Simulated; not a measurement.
This concerns the energy of one form of LiB(CN)4 over another. The value is E(A) − E(B), in meV per atom.

A: LiB(CN)4 (P-43m), 10 atoms in the cell; this is a structure built by hand that this text hasn't matched to a measured one, k-point mesh 6×6×6 on the run's own vectors.
```xyz
10
Lattice="5.5407 0.0000 0.0000 0.0000 5.5407 0.0000 0.0000 0.0000 5.5407" Properties=species:S:1:pos:R:3 pbc="T T T"
B      0.0000     0.0000     0.0000
Li     2.7703     2.7703     2.7703
C      0.9179     0.9179     0.9179
N      1.5868     1.5868     1.5868
C      0.9179     4.6228     4.6228
N      1.5868     3.9538     3.9538
C      4.6228     0.9179     4.6228
N      3.9538     1.5868     3.9538
C      4.6228     4.6228     0.9179
N      3.9538     3.9538     1.5868
```

B: LiB(CN)4 (F-43m), 10 atoms in the cell; this is a structure built by hand that this text hasn't matched to a measured one, k-point mesh 6×6×6 on the run's own vectors.
```yaml
crystal:
  lattice:
    - [0.00000, 5.52553, 5.52553]
    - [5.52553, 0.00000, 5.52553]
    - [5.52553, 5.52553, 0.00000]
  atoms:
    - { symbol: B, position: [0.00000, 0.00000, 0.00000] }
    - { symbol: Li, position: [0.75000, 0.75000, 0.75000] }
    - { symbol: C, position: [0.91704, 0.91704, 0.24889] }
    - { symbol: N, position: [0.85651, 0.85651, 0.43046] }
    - { symbol: C, position: [0.24889, 0.91704, 0.91704] }
    - { symbol: N, position: [0.43046, 0.85651, 0.85651] }
    - { symbol: C, position: [0.91704, 0.24889, 0.91704] }
    - { symbol: N, position: [0.85651, 0.43046, 0.85651] }
    - { symbol: C, position: [0.91704, 0.91704, 0.91704] }
    - { symbol: N, position: [0.85651, 0.85651, 0.85651] }
```

All numbers come from an electronic-structure code, plane waves with PAW, the program's default PAW set, cutoff 420 eV, 500 eV for r2SCAN. The structures are at rest with PBE; other levels are single points on them. HSE06 runs on coarser k-point meshes, mended by the PBE difference between the two meshes. Neutral cells; Fermi-Dirac smearing of at most 0.05 eV in the solids, energies taken to zero width. The lattices are those relaxed with PBE, so at other levels the solids can be strained, which adds to the spread. A dispersion term (D3(BJ), or D4 for r2SCAN) was computed beside these levels and is taken off wherever the name lacks it. No zero-point or thermal terms. Cells are local rest points, mostly with their start's symmetry.

Levels: PBE, PBE+D3(BJ), LDA, RPBE, r2SCAN, HSE06.

Task: Which lies lower at each level?

Result: too close to call: PBE (0), HSE06 (0); LiB(CN)4 (P-43m) (A): PBE+D3(BJ) (-36), LDA (-17), r2SCAN (-14); LiB(CN)4 (F-43m) (B): RPBE (7) (values in meV/atom; within 2 meV/atom of zero counts as too close to call). The levels span 43 meV/atom, from PBE+D3(BJ) (-36) to RPBE (7). They disagree on the sign.
